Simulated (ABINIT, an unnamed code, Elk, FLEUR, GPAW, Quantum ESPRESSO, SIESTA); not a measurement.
One structure in several programs: AgCl (Fm-3m, 2 atoms in the cell)

Self-consistent single point.

```
AgCl
1.0
    0.00000     2.77266     2.77266
    2.77266     0.00000     2.77266
    2.77266     2.77266     0.00000
Ag Cl
1 1
Direct
  0.00000   0.00000   0.00000
  0.50000   0.50000   0.50000
```

Shared settings, as the unnamed code writes them: kpoints.mp_grid.grid = 6 6 6; scf.occupations.method = fixed. Potentials and cutoffs stand in the table.

```tsv
code	model	pressure (GPa)	gap on the mesh (eV)	cutoff
FLEUR	PBEsol, all-electron FLAPW (FLEUR), scalar-relativistic valence	–	0.753	Kmax 4.2 1/bohr
SIESTA	GGA PBEsol, numerical atomic orbitals DZP, PseudoDojo PBEsol standard norm-conserving potentials (rewritten from UPF to PSML)	-3.38	1.020	grid 400 Ry
unnamed code	PBEsol, PAW files made with PBE	-2.62	0.733	default
Quantum ESPRESSO	PBEsol, PseudoDojo standard norm-conserving (PBESOL) pseudopotentials	-2.63	0.734	85 Ry
GPAW	PBEsol, GPAW PAW datasets PBEsol (made by gpaw-setup)	-2.54	0.713	600 eV
ABINIT	PBEsol, norm-conserving pseudopotentials (PseudoDojo nc-sr-04 PBEsol standard)	-2.69	0.734	41 Ha
Elk	PBEsol, all-electron FP-LAPW, Elk's shipped species files, LAPW+lo basis	–	0.704	rgkmax 7.5
```

A dash marks a value that a program does not give, or that is left out as unsure.

Gaps are read on the mesh.

The spread over the programs that give each value: pressure within 0.84 GPa; gap on the mesh within 0.316 eV.

SIESTA uses small atom-centred bases, whose incompleteness enters pressures, forces and empty levels differently from a plane-wave cutoff. FLEUR and Elk treat all electrons, but the usual bases taken here (sphere radii, linearisation, local orbitals, empty states) were not tested for convergence, so the values are no reference for the others. The unnamed code's pressure is given at a fixed set of plane waves, as the other plane-wave codes print theirs; with its correction for the finite basis it is -2.59 GPa. In the gap, SIESTA (by 0.286) lies more than 0.12 eV from the median of the plane-wave programs.

On the base mesh (10 10 10) the same programs gave: the unnamed code pressure -2.63 GPa, gap on the mesh 0.733 eV; Quantum ESPRESSO pressure -2.64 GPa, gap on the mesh 0.734 eV; ABINIT pressure -2.70 GPa, gap on the mesh 0.734 eV; GPAW pressure -2.56 GPa, gap on the mesh 0.713 eV; Elk gap on the mesh 0.704 eV; FLEUR gap on the mesh 0.754 eV; SIESTA pressure -3.39 GPa, gap on the mesh 1.020 eV.

The starting cell comes from a database of computed structures (which also holds hypothetical and non-ambient phases and stackings), without a prior relaxation at this level.

Left out of this page: CP2K (on another mesh).

Keys are those of the unnamed code.
